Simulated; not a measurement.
Base system: SrZrO$_{3}$ (space group P4mm, No. 99; a cell from a computed database, its experimental status unchecked).

```yaml
crystal:
  lattice:
    - [4.11124, 0.00000, 0.00000]
    - [0.00000, 4.11124, 0.00000]
    - [0.00000, 0.00000, 4.19202]
  atoms:
    - { symbol: Sr, position: [0.50000, 0.50000, 0.55391] }
    - { symbol: Zr, position: [0.00000, 0.00000, 0.00405] }
    - { symbol: O, position: [0.00000, 0.00000, 0.48199] }
    - { symbol: O, position: [0.50000, 0.00000, 0.95203] }
    - { symbol: O, position: [0.00000, 0.50000, 0.95203] }
```

Levels (PAW): PBEsol (420 eV, no spin-orbit coupling); PBEsol+SOC (420 eV, spin-orbit coupling included).

The geometry is relaxed with PBEsol.

| Quantity | Result |
|---|---|
| PBEsol lowest conduction level above the VBM at special points | Γ 3.35 eV; Z 3.72 eV; X 4.23 eV; M 5.80 eV |
| PBEsol pressure | 0.00 GPa |
| PBEsol gap character | indirect, R → Γ |

With PBEsol+SOC at the same geometry, the lowest conduction level above the VBM at special points becomes Γ 3.35 eV; Z 3.72 eV; X 4.23 eV; M 5.77 eV (PBEsol: Γ 3.35 eV; Z 3.72 eV; X 4.23 eV; M 5.80 eV); the pressure hardly moves (-0.01 GPa; PBEsol: 0.00 GPa); the hole mass amounts to 1.4 mₑ along c, 2.1 mₑ across (at A); the gap character becomes indirect, A → Γ (PBEsol: indirect, R → Γ).

Single points use the geometry relaxed with PBEsol. Differences between runs with and without spin-orbit coupling are approximate. Masses are band curvatures over ±0.01 Å⁻¹ around the edge. No phonon test of stability was made.
